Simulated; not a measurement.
Symmetric slabs, relaxed from ideal cuts in 1x1 cells, of elemental solids: work function (eV) by functional, in the program (plane waves, PAW). All structures are PBE's; the other columns are single points with references at the same level. No spin-orbit coupling, Hubbard U or dispersion. The thin Zn (10-10) slab didn't stay hcp: on relaxing, its ten atomic layers merged in pairs into five flat ones, right through the slab, so its row is for that rearranged film and not for a true hcp (10-10) surface.

```json
[
 {"system": "hcp Ti (11-21), ideal cut with outer spacing 0.70 Å", "PBE": "3.48", "LDA": "3.71", "PBEsol": "3.54", "RPBE": "3.34", "r2SCAN": "3.46"},
 {"system": "hcp Mg (11-21), ideal cut with outer spacing 0.76 Å", "PBE": "3.51", "LDA": "3.64", "PBEsol": "3.55", "RPBE": "3.44", "r2SCAN": "3.57"},
 {"system": "hcp Zn (10-10), ideal cut with outer spacing 0.76 Å", "PBE": "4.21", "LDA": "___", "PBEsol": "4.32", "RPBE": "4.07", "r2SCAN": "4.32"},
 {"system": "bcc Mo (332), ideal cut with outer spacing 0.67 Å", "PBE": "3.95", "LDA": "4.24", "PBEsol": "4.04", "RPBE": "3.79", "r2SCAN": "3.95"},
 {"system": "bcc W (322), ideal cut with outer spacing 0.39 Å", "PBE": "4.17", "LDA": "4.45", "PBEsol": "4.26", "RPBE": "4.03", "r2SCAN": "4.19"},
 {"system": "fcc Cu (331), ideal cut with outer spacing 0.83 Å", "PBE": "4.47", "LDA": "4.82", "PBEsol": "4.57", "RPBE": "4.29", "r2SCAN": "4.46"},
 {"system": "hcp Hf (0001), ideal cut with outer spacing 2.53 Å", "PBE": "4.35", "LDA": "4.53", "PBEsol": "4.42", "RPBE": "___", "r2SCAN": "___"},
 {"system": "hcp Zn (0001), ideal cut with outer spacing 2.54 Å", "PBE": "3.98", "LDA": "4.28", "PBEsol": "___", "RPBE": "3.84", "r2SCAN": "4.05"},
 {"system": "bcc K (100), ideal cut with outer spacing 2.64 Å", "PBE": "2.22", "LDA": "2.34", "PBEsol": "2.22", "RPBE": "–", "r2SCAN": "–"},
 {"system": "fcc Ag (110), ideal cut with outer spacing 1.47 Å", "PBE": "4.20", "LDA": "4.61", "PBEsol": "4.30", "RPBE": "4.00", "r2SCAN": "4.14"},
 {"system": "bcc Mo (311), ideal cut with outer spacing 0.48 Å", "PBE": "3.91", "LDA": "4.21", "PBEsol": "4.00", "RPBE": "3.75", "r2SCAN": "3.88"},
 {"system": "hcp Lu (11-21), ideal cut with outer spacing 0.83 Å", "PBE": "3.02", "LDA": "3.21", "PBEsol": "___", "RPBE": "___", "r2SCAN": "3.05"}
]
```

### Question
Some entries are withheld; supply them.

### Answer

- hcp Zn (10-10), ideal cut with outer spacing 0.76 Å, LDA: 4.52
- hcp Hf (0001), ideal cut with outer spacing 2.53 Å, RPBE: 4.25
- hcp Hf (0001), ideal cut with outer spacing 2.53 Å, r2SCAN: 4.47
- hcp Zn (0001), ideal cut with outer spacing 2.54 Å, PBEsol: 4.09
- hcp Lu (11-21), ideal cut with outer spacing 0.83 Å, PBEsol: 3.08
- hcp Lu (11-21), ideal cut with outer spacing 0.83 Å, RPBE: 2.91

The rows are a random draw from the class, without slabs that broke up, higher cuts of a face and adsorbates that left their site. Mean shift from PBE over these rows: LDA 0.26 eV (from 0.12 to 0.41, 12 rows); PBEsol 0.08 eV (from 0.01 to 0.11, 12 rows); RPBE -0.14 eV (from -0.20 to -0.07, 11 rows); r2SCAN 0.03 eV (from -0.06 to 0.12, 11 rows).

The program is a code for electronic structure.
